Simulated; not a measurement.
MgTe, pressure series

The parent structure is MgTe in the zinc blende structure (space group F-43m, No. 216; a = 6.439 Å).

Cell and atoms are relaxed at each pressure.

Calculations: PBEsol (plane waves to 420 eV, PAW, no spin-orbit coupling).

```json
[
 {"pressure (GPa)": "-2", "volume per atom (Å³/atom)": "35.539"},
 {"pressure (GPa)": "0", "volume per atom (Å³/atom)": "33.375"},
 {"pressure (GPa)": "0.9", "volume per atom (Å³/atom)": "32.596"},
 {"pressure (GPa)": "2.1", "volume per atom (Å³/atom)": "31.674"},
 {"pressure (GPa)": "4.5", "volume per atom (Å³/atom)": "?"},
 {"pressure (GPa)": "9", "volume per atom (Å³/atom)": "28.048"},
 {"pressure (GPa)": "15", "volume per atom (Å³/atom)": "26.028"},
 {"pressure (GPa)": "22.5", "volume per atom (Å³/atom)": "24.201"},
 {"pressure (GPa)": "30", "volume per atom (Å³/atom)": "22.818"}
]
```

Question: Fit the third-order Birch–Murnaghan form P(V) = (3B₀/2)[(V₀/V)^(7/3) − (V₀/V)^(5/3)]·[1 + (3/4)(B₀′ − 4)((V₀/V)^(2/3) − 1)] (squares taken in P) to the rows shown and predict the withheld row.

Answer: Least squares on the printed values gives V₀ = 33.375 Å³/atom, B₀ = 36.4 GPa, B₀′ = 4.1; this predicts 30.174 Å³/atom, and the run gives 30.168 Å³/atom, 0.006 lower.

Load acts through the strain it causes; cell and atoms are relaxed under it. No phonon test of stability was made. Tetrahedral semiconductors of this kind turn to denser phases somewhere between about 1 and 50 GPa; those were not computed, so compressed cells here can lie past the real transition.

The program is an electronic-structure code.
